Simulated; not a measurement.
Surface energy of the (310) surface of bcc Nb in its 1x1 cell, outermost plane spacing 1.05 Å in the ideal cut, worked from total energies, which count from the potentials' own zero.

All values below come from PBE (plane waves to 420 eV, PAW).

Slab: 11 atoms, 10.5 Å thick at the start (thin: gaps and levels are the slab's own); k 12x7x1, smearing 0.1 eV, dipole-corrected; all atoms relaxed; held to the part of the start's symmetry that mesh and held atoms allow; no spin, no spin-orbit, no U.

| quantity | value |
|---|---|
| slab, Nb11 | -50070.1512 eV |
| bulk cell, Nb, on the slab's in-plane mesh | -4552.2839 eV |
| area of one face | 17.333 Å² |

### Question
What surface energy follows, as the mean over the slab's two faces?

### Answer
the slab holds N = 11 bulk cells, so E(slab) − N·E(bulk) = 4.971 eV. Divided by 2A = 34.67 Å² this is 143.4 meV/Å², and with 1 eV/Å² = 16.02 J/m², γ = 2.30 J/m².
